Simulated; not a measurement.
The parent structure is GaAs in the zinc blende structure (space group F-43m, No. 216; a = 5.746 Å). Axes: x, y, z lie along the cube axes.

The values are results of an electronic-structure code, PBE, PAW, cutoff 420 eV, no spin-orbit coupling, not measurements.

Base values:

The band gap comes out as 0.16 eV and the pressure is 0.00 GPa.

The change: biaxial strain −2.08 %, plane normal [111], relaxed out of plane (Cartesian); in-plane vectors clamped, the third vector and the atoms free.

Task: What does the calculation give for the band gap after the change?

Result: The band gap rises by 0.14 eV, from 0.16 eV to 0.30 eV.

Task: Estimate the effect on the out-of-plane strain.

Result: The out-of-plane strain is +0.89 %.

Task: Estimate the effect on the pressure.

Result: The pressure (mean of the normal stresses, compression positive) goes from zero to 2.19 GPa.

Stability against distortions was not tested. The zero or small gap of GaAs can change with the level of theory.
